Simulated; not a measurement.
zinc blende GaSb, (001) cell, strained to GaSb -3.0% (held in plane at the lattice of GaSb strained by -3 %): strain -2.89 and -2.89 % in plane, +2.34 % along the normal after relaxing.

```xyz
4
Lattice="4.2676 0.0000 0.0000 0.0000 4.2676 0.0000 0.0000 0.0000 6.3603" Properties=species:S:1:pos:R:3 pbc="T T T"
Ga     0.0000     0.0000     0.0000
Sb     2.1338     0.0000     1.5901
Ga     2.1338     2.1338     3.1802
Sb     0.0000     2.1338     4.7703
```

Methods: PBE (plane waves to 420 eV, PAW); PBE with spin-orbit coupling (plane waves to 420 eV, PAW); HSE06 (plane waves to 420 eV, PAW). Geometries and values that name no level are of the first. Values not marked SOC have no spin–orbit coupling. Its k-point mesh 7×7×5, Fermi–Dirac width 0.01 eV. HSE06 ran on meshes of its own (5×5×3); its edges and gaps are taken over the mesh and over extra points off it, mostly where PBE has its edges.

All levels ran on one geometry.

| level | mesh | gap (eV) | valence edge over the mean potential (eV) | conduction edge (eV) |
|---|---|---|---|---|
| PBE | 7×7×5 | under 0.05 | – | – |
| HSE06 | 5×5×3 | 0.59 | 2.29 | 2.88 |
| PBE+SOC | 7×7×5 | under 0.05 | – | – |
